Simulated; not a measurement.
## Monolayer 1H MoSe2 under +2 % biaxial strain

These are HSE06, at the PBE geometry (plane waves to 420 eV, PAW) values and carry that method's errors.

Model: 3-atom slab, 6x6x1 mesh, Fermi-Dirac 0.025 eV, dipole correction, single point; on the structure that PBE left under its start's symmetry; no spin, no spin-orbit, no U.

| Item | Result |
|---|---|
| gap of the slab on its k-mesh | 1.66 eV |
| highest filled level below the top vacuum level | 5.82 eV |
| cost | around 4 core-minutes (rough) |
